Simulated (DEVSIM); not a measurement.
Structure: illuminated In0.49Ga0.51P p-on-n cell, one wavelength, at 300 K.

Layer 1 from the left is In0.49Ga0.51P, thickness (μm) 0.770, Na (cm⁻³) 8.5e17, τn (s) 4.5e-11, τp (s) 5.6e-11, absorption coefficient (cm⁻¹) 16000. Layer 2 from the left is In0.49Ga0.51P, thickness (μm) 0.680, Nd (cm⁻³) 4.1e15, τn (s) 6.1e-10, τp (s) 6.1e-10, absorption coefficient (cm⁻¹) 16000.

Left contact: ohmic, minority electron recombination velocity 100 cm/s. Right contact: ohmic, minority hole recombination velocity 2000 cm/s. Voltage is applied to the left contact. Recombination: SRH at mid-gap, radiative, Auger. Light enters at the left, 5.6e17 photons cm⁻² s⁻¹, one pass, no reflection. Mobility is constant in doping.

The device is made up for the run: typed textbook-type constants, with dimensions and the other settings drawn at random. Values at 300 K.

In0.49Ga0.51P: gap (eV) 1.89, affinity (eV) 4, permittivity 11.8, Nc (cm⁻³) 9e17, Nv (cm⁻³) 1.3e19, μn (cm²/Vs) 1500, μp (cm²/Vs) 80, B (cm³/s) 1e-10, Cn (cm⁶/s) 3e-30, Cp (cm⁶/s) 3e-30.

DEVSIM, 1D drift-diffusion, Boltzmann statistics, complete ionisation; no tunnelling, impact ionisation, image-force lowering or self-heating.

Task: What does the simulation give for the largest field in the device at zero bias, the fill factor, the dark forward voltage at 100 A/cm², the share of generated pairs collected at short circuit?

Result: largest field in the device at zero bias 62000 V/cm; fill factor 0.82; dark forward voltage at 100 A/cm² 1.597 V; share of generated pairs collected at short circuit 0.571.
